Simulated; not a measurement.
System: cubic perovskite RbZnF₃. Method: r²SCAN (PAW).

Settings: plane-wave cutoff 560 eV, 8×8×8 k mesh, Fermi–Dirac smearing 0.01 eV, scalar-relativistic PAW data made under PBE.

Energies at three volumes about the minimum:

```tsv
V (Å³/atom)	E − E_lowest (meV/atom)
13.578	1.50
13.855	0.00
14.132	1.39
```

Task: Fit a parabola by hand: where is the minimum, what lattice constant follows, and what is the bulk modulus?

Result: Slopes: (0.00 − 1.50)/(13.855 − 13.578) = -5.415 and (1.39 − 0.00)/(14.132 − 13.855) = 5.018 meV/Å³. Curvature E″ = 2 × (5.018 − (-5.415))/(14.132 − 13.578) = 37.664 meV/Å⁶. From the middle of the first interval, the slope vanishes at V0 = 13.7165 − (-5.415)/37.664 = 13.860 Å³/atom. B = V0 E″ = 13.860 × 37.664 meV/Å³ × 0.1602 GPa per meV/Å³ = 83.6 GPa. With 5 atoms in the cube, a = (5 × 13.860)^(1/3) = 4.108 Å. The full Birch–Murnaghan fit to all volumes gives V0 = 13.854 Å³/atom and B0 = 83.3 GPa.

Measured, for comparison: equilibrium volume per atom 14.01 Å³/atom (temperature not stated, not corrected to a static lattice; as tabulated in Moreira and Dias (2007), arXiv:cond-mat/0703451). Computed less measured: equilibrium volume per atom -1.1 %. A static lattice is as a rule a little smaller and stiffer than an uncorrected measurement, which can account for part of this in the equilibrium volume per atom.

Note: the relaxation could not lower the start's symmetry, so the cell can be a saddle point above a distorted one.
